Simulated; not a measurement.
Results of G0W0@PBEsol (hard PAW, contour deformation) for BeSnN₂ (model structure, from the beta NaFeO2 type, Pna2₁, No. 33).

The cell is the one relaxed with PBEsol. Conventional cell: a = 5.4804 Å, b = 6.2325 Å, c = 5.0929 Å, α = 90.00°, β = 90.00°, γ = 90.00°.

One run with a 4×4×4 mesh, response cutoff 70 eV and 425 empty bands, not extrapolated in mesh or basis; no spin–orbit coupling.

Highest filled and lowest empty level by k point (fractions of the reciprocal vectors of the cell (5.480 0.000 -0.000) (0.000 6.233 0.000) (-0.000 0.000 5.093) Å; eV from the valence maximum of each method):

```csv
k,PBEsol filled,PBEsol empty,QP filled,QP empty
0 0 0,0.00,1.36,0.00,2.24
0 0 -0.5,-0.59,3.23,[?],[?]
0 -0.5 -0.5,-1.27,3.81,[?],[?]
0.25 0 0.25,-0.37,2.67,[?],[?]
0.25 -0.5 0,-0.56,3.22,[?],[?]
-0.5 0 -0.5,-1.32,3.45,[?],[?]
-0.5 0.25 0.25,-0.93,3.18,[?],[?]
-0.5 -0.5 0,-0.96,3.81,[?],[?]
```

### Question
Some entries are withheld; supply them.

### Answer

- 0 0 -0.5, QP filled: -0.67
- 0 0 -0.5, QP empty: 4.31
- 0 -0.5 -0.5, QP filled: -1.42
- 0 -0.5 -0.5, QP empty: 4.89
- 0.25 0 0.25, QP filled: -0.42
- 0.25 0 0.25, QP empty: 3.66
- 0.25 -0.5 0, QP filled: -0.63
- 0.25 -0.5 0, QP empty: 4.31
- -0.5 0 -0.5, QP filled: -1.46
- -0.5 0 -0.5, QP empty: 4.42
- -0.5 0.25 0.25, QP filled: -1.02
- -0.5 0.25 0.25, QP empty: 4.19
- -0.5 -0.5 0, QP filled: -1.11
- -0.5 -0.5 0, QP empty: 5.01

Note: filled d or f shells below the valence bands can shift G0W0 gaps through exchange with them, which wasn't tested here; the cell keeps the symmetry of its start, so it can be a saddle point.

A model structure was made by putting elements into a prototype or built by hand; it is no filed structure, need not be a known phase, and can be a saddle point held by its symmetry.
